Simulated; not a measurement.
Reference: CsI (Fm-3m), PBEsol, rigid bands (plane waves, PAW, scalar-relativistic); axes and stresses refer to this cell.

```
CsI
1.0
    0.00000     3.81879     3.81879
    3.81879     0.00000     3.81879
    3.81879     3.81879     0.00000
Cs I
1 1
Direct
  0.00000   0.00000   0.00000
  0.50000   0.50000   0.50000
```

- electron conductivity mass = 0.35 mₑ
- hole conductivity mass = 2.2 mₑ
- Seebeck coefficient, n-type 1e19 cm⁻³ = -170 μV/K

Question: Change: functional r2SCAN on the same cell. What happens to electron conductivity mass, hole conductivity mass, Seebeck coefficient, n-type 1e19 cm⁻³?

Answer: electron conductivity mass rises to 0.36 mₑ; hole conductivity mass increases to 2.3 mₑ; Seebeck coefficient, n-type 1e19 cm⁻³ grows in size to -179 μV/K.

Masses are for dilute carriers at 300 K, harmonic means over directions unless an axis is named. Seebeck coefficients are for the stated density at 300 K, with one relaxation time for all states and whether or not that doping can be reached. Spin-orbit coupling is left out unless a row names it; without it the gap and masses of crystals with these elements can be far off. 

CsI (Fm-3m) is not the form stable at room temperature and pressure; it is a metastable, high-pressure, high- or low-temperature or hypothetical form.
